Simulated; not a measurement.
Input and output of a self-consistent single point for CaCd2 (Imma, 6 atoms in the cell) (unnamed code).

Computed with PBEsol, PAW files made with PBE (plane waves; the unnamed code).

```xyz
6
Lattice="-2.4689 3.7888 4.1979 2.4689 -3.7888 4.1979 2.4689 3.7888 -4.1979" Properties=species:S:1:pos:R:3 pbc="T T T"
Ca     0.0000     1.8944     4.5459
Ca     2.4689     1.8944    -0.3480
Cd     0.0000     3.4260     1.3815
Cd     2.4689     0.3628     2.8164
Cd     0.0000     0.3628     1.3815
Cd     2.4689     3.4260     2.8164
```

Reference input (self-consistent single point, DFT, LDA (PW92), plane waves, PAW files made with PBE): kpoints.mp_grid.grid = 4 4 4; hamiltonian.xc = lda; hamiltonian.pseudopotentials = {kind: paw} (the program's default PAW files); scf.occupations.method = fermi_dirac; scf.occupations.width = 0.1 eV. This run's input differs from it in these lines:

Unnamed-code input:
```diff
@@ -16,3 +16,3 @@
 hamiltonian:
-  xc: lda
+  xc: pbesol
   pseudopotentials: { paw: { folder: ./paw }, kind: paw }
```

The program printed (abridged):

```
SCF iter   1: F=—  HF=-36329.853245 eV  |F-HF|=—  |Δ(HF+E_count)|=         —  Δρ=6.44e-2  dr2=1.31e1  ethr=3.10e-3  ⟨swp⟩=9.1  Hψ=4507  notcnv=0
all-band conjugate gradients solve this SCF's bands
preconditioner: auto → Kerker (q_TF=auto, 2.531 Å⁻¹)
SCF iter   2: F=—  HF=-36326.946577 eV  |F-HF|=—  |Δ(HF+E_count)|=    2.91e0  Δρ=2.39e-2  dr2=2.55e0  ethr=3.10e-3  ⟨swp⟩=3.9  Hψ=2328  notcnv=0
   [... lines left out ...]
SCF iter   6: F=—  HF=-36326.093361 eV  |F-HF|=—  |Δ(HF+E_count)|=   1.91e-5  Δρ=2.78e-4  dr2=1.96e-4  ethr=1.48e-6  ⟨swp⟩=2.4  Hψ=1374  notcnv=0  defer=2
SCF iter   7: F=—  HF=-36326.093366 eV  |F-HF|=—  |Δ(HF+E_count)|=   5.12e-6  Δρ=4.92e-5  dr2=6.77e-6  ethr=1.96e-7  ⟨swp⟩=2.0  Hψ=1196  notcnv=0  defer=2
SCF iter   8: F=—  HF=-36326.093263 eV  |F-HF|=—  |Δ(HF+E_count)|=   1.03e-4  Δρ=1.23e-5  dr2=3.28e-7  ethr=6.77e-9  ⟨swp⟩=2.0  Hψ=1663  notcnv=0  defer=2
SCF iter   9: F=-36326.093263 eV  HF=-36326.093263 eV  |F-HF|=1.73e-8  |Δ(HF+E_count)|=   4.51e-8  Δρ=2.96e-6  dr2=3.62e-8  ethr=1.00e-10  ⟨swp⟩=9.0  Hψ=4357  notcnv=0
SCF 1 converged in 9 iterations: F = -36326.093263 eV  dr2 = 3.62e-8
Free energy (F): -36326.093263 eV
Internal energy: -36325.960276 eV  (E = F + TS)
E sigma→0 (E₀):  -36326.026770 eV
Entropy (-TS):   -0.132987 eV (-22.164 meV/atom)
Fermi energy:    10.434403 eV
--- Forces (eV/Å), atoms counted from 1 ---
  atom   1  Ca     0.00000000     0.00000000    -0.01293794
  atom   2  Ca     0.00000000     0.00000000     0.01293794
  atom   3  Cd     0.00000000     0.03307351    -0.00234515
  atom   4  Cd     0.00000000    -0.03307351     0.00234515
  atom   5  Cd     0.00000000    -0.03307351    -0.00234515
  atom   6  Cd     0.00000000     0.03307351     0.00234515
--- Stress (GPa, compression-positive) ---
       -1.649510       0.000000       0.000000
        0.000000      -1.517369       0.000000
        0.000000       0.000000      -1.542410
  P = ⅓ Tr σ = -1.5698 GPa (-15.698 kbar)
  The stress holds the Pulay correction. Without it, at fixed plane waves, as pw.x and ABINIT print it: P = -1.5828 GPa
```

The run converged in 9 iterations. Against the reference run the pressure goes from -3.82 to -1.57 GPa and the largest force goes from 0.037 to 0.033 eV/Å.

The starting cell comes from a database of computed structures (which also holds hypothetical and non-ambient phases and stackings), without a prior relaxation at this level. The unnamed code's pressure includes its estimate of the finite-basis (Pulay) stress.
